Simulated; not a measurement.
**SnSe (Cmcm, No. 63, 4 atoms in the cell; start COD 9008296; cell measured at 825 K): properties by level of theory**

```json
[
 {"level (code)": "PBE", "bulk modulus (GPa)": "22.8", "cohesive energy (eV/atom)": "3.32"},
 {"level (code)": "PBEsol", "bulk modulus (GPa)": "…", "cohesive energy (eV/atom)": "3.72"},
 {"level (code)": "r²SCAN", "bulk modulus (GPa)": "…", "cohesive energy (eV/atom)": "3.32"}
]
```

Question: Fill in the missing entries.

Answer: 
- PBEsol, bulk modulus (GPa): 40.6
- r²SCAN, bulk modulus (GPa): 26.7

Caveats: the bulk modulus is −V dP/dV from two relaxed cells at ±2 % in volume (PBE, PBEsol, r²SCAN); the relaxation could not lower the start's symmetry, so the cell can be a saddle point above a distorted one (PBE, PBEsol, r²SCAN). The program's density-functional and Hartree–Fock values are scalar-relativistic unless marked +SOC, with PAW data made under PBE.

Unless a cell is named, each level is at its own relaxed cell (PBE 27.74, PBEsol 25.51, r²SCAN 27.35 Å³/atom).

Free atoms are spin-polarised, in the lowest state found; at levels without +SOC their spin–orbit coupling is left out.

The computed numbers hold no vibrational or temperature effects.
